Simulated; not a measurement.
Structure of amorphous Si$_{18}$B$_{8}$C$_{12}$N$_{26}$ (periodic cell):

```
B4C6N13Si9
1.0
    9.63048     0.07278     0.07113
    0.07278     8.98559     0.40129
    0.07113     0.40129     9.61636
Si B C N
18 8 12 26
Direct
  0.06621   0.28716   0.04558
  0.45715   0.09512   0.40597
  0.99403   0.94081   0.09798
  0.94258   0.72109   0.60943
  0.73354   0.51489   0.50683
  0.51609   0.60669   0.66086
  0.47171   0.10296   0.66909
  0.48735   0.05440   0.10936
  0.73129   0.68026   0.10413
  0.36788   0.30473   0.05390
  0.91585   0.54781   0.90158
  0.23498   0.45350   0.25883
  0.48834   0.56388   0.40147
  0.38798   0.75563   0.16146
  0.65941   0.10782   0.26628
  0.66472   0.86357   0.52221
  0.92432   0.22693   0.78755
  0.28488   0.36477   0.55475
  0.86128   0.87558   0.29875
  0.84360   0.25302   0.08154
  0.10436   0.70608   0.88712
  0.69789   0.72654   0.79712
  0.45281   0.82938   0.86876
  0.70512   0.44175   0.22379
  0.20534   0.17888   0.81683
  0.02753   0.44197   0.52257
  0.10346   0.47968   0.11898
  0.06318   0.58128   0.01300
  0.18015   0.86106   0.87904
  0.49328   0.87175   0.01700
  0.30868   0.91495   0.82679
  0.26859   0.89932   0.24441
  0.04286   0.34343   0.66614
  0.01725   0.87257   0.36250
  0.11928   0.89838   0.25425
  0.06713   0.96138   0.90839
  0.64481   0.45129   0.67892
  0.64562   0.18634   0.73380
  0.76645   0.65812   0.92351
  0.74350   0.94751   0.37021
  0.01657   0.65848   0.77345
  0.59910   0.32709   0.74314
  0.21911   0.24848   0.96199
  0.73753   0.29049   0.18396
  0.32675   0.06688   0.78651
  0.17985   0.30305   0.69673
  0.56433   0.75771   0.12211
  0.15561   0.42406   0.43204
  0.03678   0.83324   0.49851
  0.89841   0.34457   0.94607
  0.36431   0.59251   0.27434
  0.94973   0.13765   0.10994
  0.60074   0.68145   0.49423
  0.53700   0.73015   0.78965
  0.90782   0.55422   0.51023
  0.85106   0.82299   0.15820
  0.06088   0.09883   0.83650
  0.39467   0.21590   0.52640
  0.36860   0.99905   0.27394
  0.76983   0.78315   0.66575
  0.63990   0.45719   0.36175
  0.52014   0.97375   0.55065
  0.39315   0.52176   0.56104
  0.77408   0.13730   0.74925
```

Methods: PBE, scalar-relativistic without spin-orbit coupling; r2SCAN, scalar-relativistic without spin-orbit coupling; HSE06, scalar-relativistic without spin-orbit coupling. Neutral PBE cell, which sets pressure and energy: sampling: a 2×2×2 Γ-centred mesh; Fermi-Dirac width 0.02 eV; no spin polarisation. Exact exchange is cut at the faces of this 9 Å cell, which leaves hybrid gaps a finite-size error.

The cell was made by melting and quenching with the CHGNet potential and then relaxed with DFT. N atoms were pushed apart under 1.9 Å during the dynamics, to hinder bonds among them. The hot cell was widened where its pressure passed 15 GPa and brought back towards the set density. It is the lowest in DFT energy of 2 quenches. It is a model cell: composition and starting density were chosen by hand, and all elements were melted together. No dispersion term was used. Its density started from a set value of 2.20 and ended at 2.20 g/cm³. Cooling (nominally 500 K/ps over its main leg) ran many orders faster than in experiment, which tends to leave more defects and strain. A cell of this size samples the disorder only roughly. The volume was held where the preparation left it and the shape relaxed.

Task: Give the pressure and the spacing of the highest filled and lowest empty levels.

Result: 
| Item | Value |
|---|---|
| Pressure on a 2×2×2 Γ-centred mesh | -6.41 GPa |
| Largest force and stress component on that mesh (the relaxation ran on the zone centre alone) | 0.37 eV/Å and 6.5 GPa |
| Gap on a 2×2×2 Γ-centred mesh (PBE) | 0.23 eV |
| Gap at the zone centre (PBE) | 0.41 eV |
| Level spacing at the Fermi energy at the zone centre (r2SCAN, a state with unpaired spins) | 0.34 eV |
| Level spacing at the Fermi energy at the zone centre (HSE06, a state with unpaired spins) | 0.58 eV |
| Distance between the nearest levels spread over more than a fifth of the atoms or a third of the atoms of their main element (six at least) (PBE, zone centre) | 0.41 eV |

Task: At PBE and the zone centre, how localised are the states just below and above the Fermi level (participation number: the atoms over which a state spreads)?

Result: The highest filled state is spread over 17.6 atoms' worth, largest on C33, with weights by element (charge in smoothed Voronoi cells) C 0.44, N 0.34, Si 0.15. The lowest empty state is spread over 21.7 atoms' worth, largest on C37, with weights by element (charge in smoothed Voronoi cells) C 0.41, N 0.34, Si 0.16.

The PBE gap falls from 0.41 eV at the zone centre to 0.23 eV on the 2×2×2 mesh, so it is a value of this cell and mesh.

Cut-offs for bonds: Si-Si 2.60 Å, Si-B 2.28 Å, Si-C 2.19 Å, Si-N 2.14 Å, B-B 1.97 Å, B-C 1.87 Å, B-N 1.80 Å, C-C 1.78 Å, C-N 1.70 Å, N-N 1.70 Å. Two cations that share two anions don't count as bonded, nor two that share one unless they lie closer than Si-Si 2.38 Å, Si-B 2.09 Å, Si-C 2.00 Å, B-B 1.80 Å, B-C 1.71 Å, C-C 1.63 Å.

A PBE run started with 1 μB on atoms that lack a bond or may hold spare charge lost its moments; other starts weren't tried.
